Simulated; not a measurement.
Effect of strain tensor (xx, yy, zz, yz, xz, xy) = (−1.24, −0.83, −1.11, −0.16, +0.65, +1.77) % on AlNi

Consider AlNi in the CsCl type structure (space group Pm-3m, No. 221; a = 2.893 Å; non-magnetic). Axes: x, y, z lie along the cube axes.

Modification: strain tensor (xx, yy, zz, yz, xz, xy) = (−1.24, −0.83, −1.11, −0.16, +0.65, +1.77) %; the atoms relax in the strained cell.

Level of theory: PBE, no spin-orbit coupling. Γ-centred 16×16×16 mesh, Fermi–Dirac width 0.05 eV.

```tsv
quantity	base	changed	shift
volume per atom	12.11 Å³	11.72 Å³	-0.39 Å³
shortest interatomic distance	2.505 Å	2.436 Å	-0.0695 Å
energy relative to the base (free energy F)	0 meV/atom	+13 meV/atom	+13 meV/atom
pressure (mean of the normal stresses, compression positive)	0.0 GPa	5.7 GPa	+5.7 GPa
band gap	zero	zero	–
stress (xx, yy, zz, yz, xz, xy; compression positive) (rough)	–	(5.9, 5.5, 5.8, 0.6, -1.7, -4.6) GPa	–
```

Without a gap, meshes like the base's 16×16×16 leave anisotropic stresses uncertain by several tenths of a GPa, and small strain energies with them. No phonon test of stability was made. Seeded moments were not kept for the base. All final runs are without spin polarisation.
